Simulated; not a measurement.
The parent structure is NaF in the rock salt structure (space group Fm-3m, No. 225; a = 4.7012 Å). Axes: x, y, z lie along the cube axes.

All numbers come from DFT with PBE, PAW potentials and a 420 eV plane-wave cutoff, no spin-orbit coupling.

Before the change:

* **Gap character**: direct at Γ
* **Pressure**: 0.00 GPa
* **Shortest interatomic distance**: 2.351 Å

Now apply this change: the cell is compressed by 0.50 % along z with no lateral relaxation, atoms relaxed at fixed cell.

Task: What does the calculation give for the gap character, pressure and shortest interatomic distance after the change?

Result: The gap character remains direct at Γ; the pressure (mean of the normal stresses, compression positive) goes from zero to 0.23 GPa; the shortest interatomic distance drops by 0.012 Å to 2.339 Å.

The cells carry an imposed strain or load. Stability against distortions was not tested. Labels are those of the standard path for the cell's own space group.
